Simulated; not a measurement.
Start from MgTe in the zinc blende structure (space group F-43m, No. 216).

```yaml
crystal:
  lattice:
    - [0.00000, 3.25469, 3.25469]
    - [3.25469, 0.00000, 3.25469]
    - [3.25469, 3.25469, 0.00000]
  atoms:
    - { symbol: Mg, position: [0.00000, 0.00000, 0.00000] }
    - { symbol: Te, position: [0.25000, 0.25000, 0.25000] }
```

Cartesian axes are those of the cell as printed.

Method: Kohn–Sham DFT with the PBE functional, run with PAW and 420 eV plane waves, without spin-orbit coupling.

Now apply this change: tensor shear ε_xy = +1.43 % (engineering shear γ = 0.0286), atoms relaxed at fixed cell.

### Question
Predict the stress tensor and what it implies for the stiffness.

### Answer
Stress of the strained cell less that of the base (GPa, compression positive):
```
   0.00   -0.50    0.00
  -0.50    0.00    0.00
   0.00    0.00   -0.01
```

Then −Δσ/γ with γ = 2ε = 0.0286 gives secant stiffness values (nonlinear terms included at this strain): C66 ≈ 17 GPa.

Whether these cells are dynamically stable was not tested.
